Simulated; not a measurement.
Consider a (111) superlattice of 1 double layers of GaAs and 2 of InAs (both in the zinc blende type), in-plane lattice that of InP; the cell holds Ga1As3In2.

Method: PBE (plane waves to 420 eV, PAW). No spin–orbit coupling; PBE gaps are too small against experiment. Its k-point mesh 9×9×3, Fermi–Dirac width 0.01 eV.

Question: Predict its period and gap.

Answer: The period is 10.57 Å. The in-plane lattice vector comes out as 4.214 Å and the strain of bulk GaAs held on this lattice, in plane and along the normal is +3.73 %, then -1.45 %. The strain of bulk InAs held on this lattice, in plane and along the normal comes out as -3.66 %, then +2.19 % and the PBE gap of the superlattice over the mesh and listed points off it is under 0.05 eV.
